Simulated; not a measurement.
Start of a relaxation of (ZnS)9/(CdS)3 wurtzite (0001) superlattice on ZnS (ZnS held in this type, which need not be the stable form):

```
CELL_PARAMETERS angstrom
      3.84492     0.00000     0.00000
     -1.92246     3.32980     0.00000
      0.00000     0.00000    39.23139
ATOMIC_POSITIONS crystal
  Zn 0.33333 0.66667 0.00000
  S  0.33333 0.66667 0.06042
  Zn 0.66667 0.33333 0.08035
  S  0.66667 0.33333 0.14077
  Zn 0.33333 0.66667 0.16069
  S  0.33333 0.66667 0.22111
  Zn 0.66667 0.33333 0.24104
  S  0.66667 0.33333 0.30146
  Zn 0.33333 0.66667 0.32138
  S  0.33333 0.66667 0.38180
  Zn 0.66667 0.33333 0.40173
  S  0.66667 0.33333 0.46215
  Zn 0.33333 0.66667 0.48207
  S  0.33333 0.66667 0.54249
  Zn 0.66667 0.33333 0.56242
  S  0.66667 0.33333 0.62284
  Zn 0.33333 0.66667 0.64277
  S  0.33333 0.66667 0.70319
  Cd 0.66667 0.33333 0.72608
  S  0.66667 0.33333 0.79548
  Cd 0.33333 0.66667 0.81837
  S  0.33333 0.66667 0.88778
  Cd 0.66667 0.33333 0.91067
  S  0.66667 0.33333 0.98007
```

Computed with PBE (plane waves to 420 eV, PAW). Spin–orbit coupling is left out. Its k-point mesh 9×9×1, Fermi–Dirac width 0.01 eV.

Held fixed: cell quantities a, b, angles; free forces relaxed under 0.02 eV/Å.

Q: What does it relax into, and how much energy is released?

A: The energy falls by 0.515 eV, and the end has space group P3m1, which the start had and the run cannot lower.

```
CELL_PARAMETERS angstrom
      3.84492     0.00000     0.00000
     -1.92246     3.32980     0.00000
      0.00000     0.00000    39.36133
ATOMIC_POSITIONS crystal
  Zn 0.33333 0.66667 0.00070
  S  0.33333 0.66667 0.06047
  Zn 0.66667 0.33333 0.08081
  S  0.66667 0.33333 0.14058
  Zn 0.33333 0.66667 0.16092
  S  0.33333 0.66667 0.22070
  Zn 0.66667 0.33333 0.24103
  S  0.66667 0.33333 0.30081
  Zn 0.33333 0.66667 0.32115
  S  0.33333 0.66667 0.38092
  Zn 0.66667 0.33333 0.40126
  S  0.66667 0.33333 0.46104
  Zn 0.33333 0.66667 0.48137
  S  0.33333 0.66667 0.54115
  Zn 0.66667 0.33333 0.56151
  S  0.66667 0.33333 0.62128
  Zn 0.33333 0.66667 0.64147
  S  0.33333 0.66667 0.70094
  Cd 0.66667 0.33333 0.72963
  S  0.66667 0.33333 0.79381
  Cd 0.33333 0.66667 0.82267
  S  0.33333 0.66667 0.88685
  Cd 0.66667 0.33333 0.91576
  S  0.66667 0.33333 0.98029
```
